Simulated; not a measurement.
A geometry from early in the relaxation of Si on a Ga site (surface) in a 2x2 cell of the 1x1 (10-10) surface of wurtzite GaN (cut with top plane Ga + N).

Host crystal: wurtzite GaN, with a band gap (PBE, scalar-relativistic without spin-orbit coupling).

```yaml
crystal:
  lattice:
    - [6.43695, 0.00000, 0.00000]
    - [0.00000, 10.48619, 0.00000]
    - [0.00000, 0.00000, 28.50000]
  atoms:
    - { symbol: Ga, position: [0.25000, 0.51406, 0.34683] }
    - { symbol: Ga, position: [0.25000, 0.01406, 0.34683] }
    - { symbol: Ga, position: [0.75000, 0.51406, 0.34683] }
    - { symbol: Ga, position: [0.75000, 0.01406, 0.34683] }
    - { symbol: N, position: [0.25000, 0.18665, 0.33765] }
    - { symbol: N, position: [0.25000, 0.68665, 0.33765] }
    - { symbol: N, position: [0.75000, 0.18665, 0.33765] }
    - { symbol: N, position: [0.75000, 0.68665, 0.33765] }
    - { symbol: Ga, position: [0.00000, 0.24634, 0.36591] }
    - { symbol: Ga, position: [0.00000, 0.74634, 0.36591] }
    - { symbol: Ga, position: [0.50000, 0.24634, 0.36591] }
    - { symbol: Ga, position: [0.50000, 0.74634, 0.36591] }
    - { symbol: N, position: [0.00000, 0.43417, 0.36879] }
    - { symbol: N, position: [0.00000, 0.93417, 0.36879] }
    - { symbol: N, position: [0.50000, 0.43417, 0.36879] }
    - { symbol: N, position: [0.50000, 0.93417, 0.36879] }
    - { symbol: Ga, position: [0.99998, 0.50004, 0.43647] }
    - { symbol: Ga, position: [0.99997, 0.99993, 0.43650] }
    - { symbol: Ga, position: [0.50002, 0.50004, 0.43647] }
    - { symbol: Ga, position: [0.50003, 0.99993, 0.43650] }
    - { symbol: N, position: [0.00000, 0.18706, 0.43475] }
    - { symbol: N, position: [0.99999, 0.68716, 0.43479] }
    - { symbol: N, position: [0.50001, 0.18706, 0.43475] }
    - { symbol: N, position: [0.50001, 0.68716, 0.43479] }
    - { symbol: Ga, position: [0.25000, 0.24749, 0.46628] }
    - { symbol: Ga, position: [0.25000, 0.74749, 0.46641] }
    - { symbol: Ga, position: [0.75000, 0.24745, 0.46632] }
    - { symbol: Ga, position: [0.75000, 0.74748, 0.46642] }
    - { symbol: N, position: [0.25000, 0.43622, 0.46734] }
    - { symbol: N, position: [0.25000, 0.93622, 0.46741] }
    - { symbol: N, position: [0.75000, 0.43622, 0.46737] }
    - { symbol: N, position: [0.75000, 0.93621, 0.46743] }
    - { symbol: Ga, position: [0.25000, 0.49789, 0.53334] }
    - { symbol: Ga, position: [0.25000, 0.99733, 0.53351] }
    - { symbol: Ga, position: [0.75000, 0.49782, 0.53337] }
    - { symbol: Ga, position: [0.75000, 0.99751, 0.53353] }
    - { symbol: N, position: [0.25000, 0.18610, 0.53250] }
    - { symbol: N, position: [0.25000, 0.68657, 0.53269] }
    - { symbol: N, position: [0.75000, 0.18628, 0.53254] }
    - { symbol: N, position: [0.75000, 0.68654, 0.53272] }
    - { symbol: Ga, position: [0.00042, 0.25047, 0.56304] }
    - { symbol: Ga, position: [0.00005, 0.75034, 0.56354] }
    - { symbol: Ga, position: [0.49958, 0.25047, 0.56304] }
    - { symbol: Ga, position: [0.49995, 0.75034, 0.56354] }
    - { symbol: N, position: [0.00008, 0.43730, 0.56503] }
    - { symbol: N, position: [0.00004, 0.93771, 0.56546] }
    - { symbol: N, position: [0.49992, 0.43730, 0.56503] }
    - { symbol: N, position: [0.49996, 0.93771, 0.56546] }
    - { symbol: Ga, position: [0.99873, 0.49564, 0.63348] }
    - { symbol: Ga, position: [0.00149, 0.99800, 0.63415] }
    - { symbol: Ga, position: [0.50127, 0.49564, 0.63348] }
    - { symbol: Ga, position: [0.49851, 0.99800, 0.63415] }
    - { symbol: N, position: [0.00746, 0.18779, 0.63148] }
    - { symbol: N, position: [0.99979, 0.68375, 0.63137] }
    - { symbol: N, position: [0.49254, 0.18779, 0.63148] }
    - { symbol: N, position: [0.50021, 0.68375, 0.63137] }
    - { symbol: Si, position: [0.25000, 0.25720, 0.65953] }
    - { symbol: Ga, position: [0.25000, 0.76420, 0.65312] }
    - { symbol: Ga, position: [0.75000, 0.26415, 0.65296] }
    - { symbol: Ga, position: [0.75000, 0.76493, 0.65321] }
    - { symbol: N, position: [0.25000, 0.42851, 0.65993] }
    - { symbol: N, position: [0.25000, 0.93672, 0.66236] }
    - { symbol: N, position: [0.75000, 0.43640, 0.66234] }
    - { symbol: N, position: [0.75000, 0.93822, 0.66186] }
```

Slab: 64 atoms, 9.3 Å thick at the start (thin: gaps and levels are the slab's own); k 3x2x1, smearing 0.01 eV, dipole-corrected; one frame; symmetry of the start imposed; spin-polarised, no spin-orbit, no U.

### Question
Which of the free atoms feel forces over three tenths of the largest in PBE, and what are they? Held atoms (counted from 1): 1, 2, 3, 4, 5, 6, 7, 8, 9, 10, 11, 12, 13, 14, 15, 16.

### Answer


| atom | Fx (eV/Å) | Fy | Fz |
|---|---|---|---|
| N61 | 0.00 | -1.91 | -0.44 |
| N53 | 0.89 | 0.49 | 0.12 |
| N55 | -0.89 | 0.49 | 0.12 |
| Si57 | 0.00 | 0.94 | -0.01 |
